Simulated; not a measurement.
SiC (zinc blende, 3C), {110} plane, cut in the gap of 1.55 Å between CSi and CSi layers, slip along 1/2<110>. One fault in a tilted periodic cell of 10 layers (15.485 Å high, held); atoms relax along the normal alone, which with the held height raises the peaks somewhat. Slip vector 3.097 Å long. k-points: Γ-centred 6×8×2 mesh; occupations: Fermi-Dirac, 0.050 eV; spin polarisation not allowed. Spin-orbit coupling is left out.

Question: What shape of the fault-energy line (peak, inner minima, steepest slope) does the program with PBE give?

Answer: 
* **highest fault energy on the line**: 4920 mJ/m² at 0.50 of the slip
* **inner minima (faults that can rest on this line)**: none on the points computed
* **steepest rise (ideal shear stress of rigid slip, from neighbouring points)**: 50 GPa
* **pressure of the held cell at the peak**: -0.94 GPa
(fraction of slip, γ (mJ/m²)): (0.000, 0); (0.083, 242); (0.167, 951); (0.250, 2054); (0.333, 3345); (0.417, 4456); (0.500, 4924); (0.583, 4456); (0.667, 3345); (0.750, 2053); (0.833, 951); (0.917, 241)
